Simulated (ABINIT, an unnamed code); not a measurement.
An unnamed-code input for a self-consistent single point of CsCaBr3 (Pm-3m, 5 atoms in the cell) (DFT, PBEsol, plane waves, PAW files made with PBE):

Unnamed-code input:
```yaml
crystal:
  lattice:
    - [5.58365000, 0.00000000, 0.00000000]
    - [0.00000000, 5.58365000, 0.00000000]
    - [0.00000000, 0.00000000, 5.58365000]
  atoms:
    - { symbol: Cs, position: [0.00000000, 0.00000000, 0.00000000] }
    - { symbol: Ca, position: [0.50000000, 0.50000000, 0.50000000] }
    - { symbol: Br, position: [0.50000000, 0.00000000, 0.50000000] }
    - { symbol: Br, position: [0.00000000, 0.50000000, 0.50000000] }
    - { symbol: Br, position: [0.50000000, 0.50000000, 0.00000000] }
kpoints:
  mp_grid: { grid: [3, 3, 3] }
hamiltonian:
  xc: pbesol
  pseudopotentials: { paw: { folder: ./paw }, kind: paw }
scf:
  occupations: { method: fixed }
output:
  forces: true
  eigenvalues: true
  stress: true
```

Translate this input to ABINIT.

This is the input that was run; spellings and numerical settings could be chosen otherwise.

```
# CsCaBr3, PseudoDojo nc-sr-04 PBEsol standard
pp_dirpath "./"
pseudos "Cs.upf, Ca.upf, Br.upf"
acell 10.5515692758 10.5515692758 10.5515692758
rprim
         1.0000000000    0.0000000000    0.0000000000
         0.0000000000    1.0000000000    0.0000000000
         0.0000000000    0.0000000000    1.0000000000
natom 5
ntypat 3
znucl 55 20 35
typat 1 2 3 3 3
xcart
         0.0000000000    0.0000000000    0.0000000000
         2.7918250000    2.7918250000    2.7918250000
         2.7918250000    0.0000000000    2.7918250000
         0.0000000000    2.7918250000    2.7918250000
         2.7918250000    2.7918250000    0.0000000000
      Angstrom
ecut 34 Ha
occopt 1
nband 22
kptopt 1
ngkpt 3 3 3
nshiftk 1
shiftk 0 0 0
nstep 80
tolvrs 1.0e-12
prtwf 0
prtden 0
```

Basis settings and potentials, where a program has them, do not carry over. This input uses DFT, PBEsol, plane waves, norm-conserving pseudopotentials (PseudoDojo nc-sr-04 PBEsol standard).

The starting cell comes from a database of computed structures (which also holds hypothetical and non-ambient phases and stackings), without a prior relaxation at this level. Its lattice was rescaled by a random factor within 2.5 % of one.
